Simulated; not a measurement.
## A computed series for LaN: response to strain and stress

Consider LaN in the rock salt structure (space group Fm-3m, No. 225; a = 5.250 Å; a model cell; relaxed with 0.1 eV smearing). Axes: x, y, z lie along the cube axes.

Strains are applied to the cell and any free atomic positions relax; under stress the whole cell relaxes.

Levels (PAW): PBEsol (420 eV, no SOC); r2SCAN (500 eV, no spin-orbit coupling).

Pressures by level, all at the geometries relaxed with PBEsol:

```csv
case,PBEsol,r2SCAN
base,0.0 GPa,4.3 GPa
"uniaxial stress, 5 GPa compression along x",1.7 GPa,6.2 GPa
tensor shear ε_xz = −1.04 %,0.0 GPa,4.3 GPa
"strain tensor (xx, yy, zz, yz, xz, xy) = (−2.08, +0.63, −1.42, +1.22, −1.41, +0.11) %",4.0 GPa,8.8 GPa
```

Single points use the geometry relaxed with PBEsol. Their cutoffs differ, which shifts pressures a little. Beyond what the load breaks, stability against distortions was not tested. The base started in P3_121 and relaxed to Fm-3m at this level. All final runs are without spin polarisation.
